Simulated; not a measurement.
## ZnCu2GeS4 under a change: Li interstitial (started 2.18 Å from the nearest host atom), symmetric start

Consider an 8-atom supercell of ZnCu$_{2}$GeS$_{4}$ (space group I-4, No. 82; a = 5.3598 Å, c = 10.6502 Å) at its relaxed geometry.

The change: a neutral Li interstitial (started 2.18 Å from the nearest host atom), symmetric start, atoms relaxed at fixed cell.

Method: PBE (PAW; 420 eV plane waves; no spin-orbit coupling). Γ-centred 6×6×6 mesh, Fermi–Dirac width 0.01 eV.

| quantity | base | changed | shift |
|---|---|---|---|
| pressure | 0.0 GPa | 6.2 GPa | +6.2 GPa |
| largest displacement of a host atom from its site in the perfect cell | – | 0.36 Å | – |
| final site of the added atom | – | 6 S at 2.43–2.87 Å (octahedral) | – |

Final structure:

```
LiZnCu2GeS4
1.0
   -2.67989     2.67989     5.32512
    2.67989    -2.67989     5.32512
    5.35978     0.00000     0.00000
Cu Zn Ge S Li
2 1 1 4 1
Cartesian
  0.16086   0.17813  -0.00986
  2.89216  -0.06123   8.06072
  2.60080   0.21518   2.78992
 -0.12914  -0.13468   5.33192
  1.35205   1.42518   4.21903
  3.97575  -1.41098   3.79747
  1.48023  -1.33439   6.74363
  4.01130   1.46669   6.72882
  4.20182  -1.23719   1.38924
```

The magnetic state is the one reached from the starting moments; the real material's order can differ, and small cells can't hold many antiferromagnetic ones. The cell is small, so the values are those of an ordered compound at a high defect concentration; dilute-limit values will differ. The mesh was chosen for an insulator and is coarse for the gapless case. The defect started on the symmetric site and kept its symmetry, so it may sit on a saddle. Seeded moments were not kept for Li interstitial (started 2.18 Å from the nearest host atom). Spin-polarised in the final run: Li interstitial (started 2.18 Å from the nearest host atom); the other runs are not. The defect cell is spin-polarised and ends with 0.0 μB.
